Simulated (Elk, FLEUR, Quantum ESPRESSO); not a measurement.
## Code comparison for DyFe2 (Fd-3m, 6 atoms in the cell)

Self-consistent single point.

```xyz
6
Lattice="0.0000 3.6538 3.6538 3.6538 0.0000 3.6538 3.6538 3.6538 0.0000" Properties=species:S:1:pos:R:3 pbc="T T T"
Dy     3.6538     3.6538     3.6538
Dy     5.4807     5.4807     5.4807
Fe     0.9134     0.9134     0.9134
Fe     0.9134     2.7403     2.7403
Fe     2.7403     2.7403     0.9134
Fe     2.7403     0.9134     2.7403
```
Moments meant for the start (each program seeds them in its own way; μB, in the order of the atoms Dy Dy Fe Fe Fe Fe): 5.0 5.0 4.0 4.0 4.0 4.0.

All programs got the same cell, k-point mesh and kind of occupations, and starting moments that are parallel on all atoms, though not of the same size in each program (in Elk's words: spinpol = true; swidth = 0.00367493 Ha); potentials, basis and cutoffs are each program's usual ones.

```
code                                                                                            model  size of the net moment (μB/atom)           cutoff
----------------  -----------------------------------------------------------------------------------  --------------------------------  ---------------
Elk               LDA (PW92), all-electron FP-LAPW, Elk's shipped species files, default APW+lo basis                              2.79          default
Quantum ESPRESSO                               LDA (PZ), SSSP 1.1.2 efficiency (PBE) pseudopotentials                              2.75            75 Ry
FLEUR                LDA (Vosko-Wilk-Nusair), all-electron FLAPW (FLEUR), scalar-relativistic valence                              2.82  Kmax 3.8 1/bohr
```

The spread over the programs that give each value: size of the net moment within 0.07 μB/atom.

The starting cell comes from a database of computed structures (which also holds hypothetical and non-ambient phases and stackings), without a prior relaxation at this level. On Elk's run: Spin-orbit coupling is off. In all three programs the Dy and Fe moments ended parallel, as they were started. Real DyFe2 is a ferrimagnet with the Dy moments opposite to those of Fe, so the net moments here are those of a hypothetical ferromagnetic order and not of the ground state. With U or open f shells several self-consistent states can exist. The f electrons are in the valence without U or exact exchange, which can misplace them near the Fermi level. Spin-orbit terms, which matter for f shells, are left out. Values depend on the basis (sphere radii, cutoffs, local orbitals), which need not be converged.

Task: Why do the programs differ, and what cannot be compared?

Result: Differences of this kind can come from the potentials, where these differ, and from what each basis and cutoff leave unconverged. The zero of total energies and Fermi levels follows the potentials and each program's conventions, so they are not compared here. Elk and FLEUR treat all electrons, but the usual bases taken here (sphere radii, linearisation, local orbitals, empty states) were not tested for convergence, so the values are no reference for the others. The same LDA comes in different parametrisations, which differ slightly. Site moments depend on each program's spheres or projections; the total moment of the cell does not.

Left out of this page: unnamed code (with a known weakness of the program); GPAW (failed or unconverged).
